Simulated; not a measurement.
Related cells compared by their size of the site moment on Mn.

Cell A: RbMnFe(CN)6 (F-43m), 15 atoms in the cell; this is a structure built by hand that this text hasn't matched to a measured one; metallic (partly filled levels) with PBE; spin state with PBE: net moment 2.0 μB a cell (low-spin Mn, though started at high spin; the real cubic phase has high-spin Mn(II), so this isn't its state), k-point mesh 6×6×6 on the run's own vectors.
```
CELL_PARAMETERS angstrom
      0.00000     4.99480     4.99480
      4.99480     0.00000     4.99480
      4.99480     4.99480     0.00000
ATOMIC_POSITIONS crystal
  Rb 0.25000 0.25000 0.25000
  Mn 0.00000 0.00000 0.00000
  Fe 0.50000 0.50000 0.50000
  C  0.68863 0.31137 0.68863
  N  0.80616 0.19384 0.80616
  C  0.31137 0.68863 0.31137
  N  0.19384 0.80616 0.19384
  C  0.68863 0.68863 0.31137
  N  0.80616 0.80616 0.19384
  C  0.31137 0.31137 0.68863
  N  0.19384 0.19384 0.80616
  C  0.31137 0.68863 0.68863
  N  0.19384 0.80616 0.80616
  C  0.68863 0.31137 0.31137
  N  0.80616 0.19384 0.19384
```

Cell B: RbMnFe(CN)6 (I-4m2), 15 atoms in the cell; this is a structure built by hand that this text hasn't matched to a measured one; spin state with PBE: net moment 4.0 μB a cell, k-point mesh 6×6×6 on the run's own vectors.
```xyz
15
Lattice="7.0616 0.0000 0.0000 0.0000 7.0616 0.0000 -3.5308 -3.5308 5.3460" Properties=species:S:1:pos:R:3 pbc="T T T"
Rb     3.5308     0.0000     2.6730
Mn     0.0000     0.0000     0.0000
Fe     3.5308     3.5308     0.0000
C      4.8524     2.2093     0.0000
N      5.6834     1.3783     0.0000
C      2.2093     4.8524     0.0000
N      1.3783     5.6834     0.0000
C      4.8524     4.8524     0.0000
N      5.6834     5.6834     0.0000
C     -1.3215    -1.3215     5.3460
N      1.3783     1.3783     0.0000
C      3.5308     3.5308     1.8991
N      3.5308     3.5308     3.0730
C      0.0000     0.0000     3.4469
N      0.0000     0.0000     2.2730
```

Computed with an electronic-structure code (plane waves, PAW), the program's default PAW set, cutoff 420 eV. The structures are at rest with PBE; other levels are single points on them. HSE06 runs on coarser k-point meshes. Some cells are metallic or hold partly filled levels, where a hybrid on a coarse mesh is less sure. Neutral cells; Fermi-Dirac smearing of at most 0.05 eV in the solids, energies taken to zero width. The lattices are those relaxed with PBE, so at other levels the solids can be strained, which adds to the spread. Cells are local rest points, mostly with their start's symmetry. No Hubbard U is applied. Spin states are those reached from the starting moments, not proven ground states. A dispersion term ran beside these levels; it doesn't touch the electrons. Spin density integrated in a sphere around each atom; mean over the atoms, with the range where they differ.

Values (μB):

```csv
cell,PBE,HSE06
A,1.46,1.68
B,3.06,3.30
```

With PBE the value of B exceeds that of A by 1.6 μB. With HSE06 the value of B exceeds that of A by 1.62 μB. The two cells differ in spin state: Mn is low-spin in A and high-spin in B.

The program is a first-principles code.
